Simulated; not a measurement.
Take CoO in the zinc blende structure (space group F-43m, No. 216; a = 4.3718 Å; ferromagnetic; a cell from a computed database, its experimental status unchecked; relaxed with 0.1 eV smearing) as the base. Axes: x, y, z lie along the cube axes.

All numbers come from DFT with PBEsol, PAW potentials and a 420 eV plane-wave cutoff, scalar-relativistic without spin-orbit coupling.

Base values:

| Quantity | Value |
|---|---|
| Largest site moment | 1.73 μB |
| Shortest interatomic distance | 1.893 Å |

It is then changed as follows: uniaxial stress, 8 GPa tension along x, with the cell and atoms free to relax against it.

Question: What does the calculation give for the largest site moment and shortest interatomic distance after the change?

Answer: The largest site moment rises by 0.30 μB (1.73 μB → 2.03 μB); the shortest interatomic distance increases by 0.027 Å to 1.920 Å.

Load acts through the strain it causes; cell and atoms are relaxed under it. Stability under load was not tested beyond the relaxation. No Hubbard U is applied and the magnetic state is the run's own (CoO ferromagnetic); small cells can't hold the antiferromagnetic order that many such compounds have, so gaps and moments can be off. Cobalt's moment here is well below that of high-spin Co²⁺, and other spin states were not compared. The moment also depends on smearing and k-mesh: the unloaded crystal relaxed with 0.05 eV smearing and an 18×18×18 mesh has 1.54 μB, against 1.73 μB with the 0.1 eV and 23×23×23 used for both states here. The base started in R3m and relaxed to F-43m at this level. Under uniaxial stress, 8 GPa tension along x the cell changed shape so far that it is another structure.
